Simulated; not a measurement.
Gap of a bare wurtzite CdSe nanowire along [0001], 12 atoms a period at several levels, all on one geometry.

Levels: PBE (plane waves to 420 eV, PAW); PBE with spin-orbit coupling; r2SCAN (plane waves to 500 eV, PAW); HSE06 run with an electronic-structure code. Unmarked values and the geometry are of the first. Mesh 1×1×6. No spin polarisation, so a magnetic state wasn't tested. Isolated but for its images some 11 Å away. An idealised model, cut from the bulk lattice. Symmetry and one short period hold its shape; lower forms weren't sought. Values not marked SOC lack spin–orbit coupling. HSE06 ran on a 1×1×3 mesh and at PBE's edge points.

| level | gap (eV) |
|---|---|
| PBE | 2.16 |
| PBE+SOC | 2.12 |
| r2SCAN | [?] |
| HSE06 | 3.03 |

Task: What belongs in the gaps?

Result: 
- r2SCAN, gap (eV): 2.55
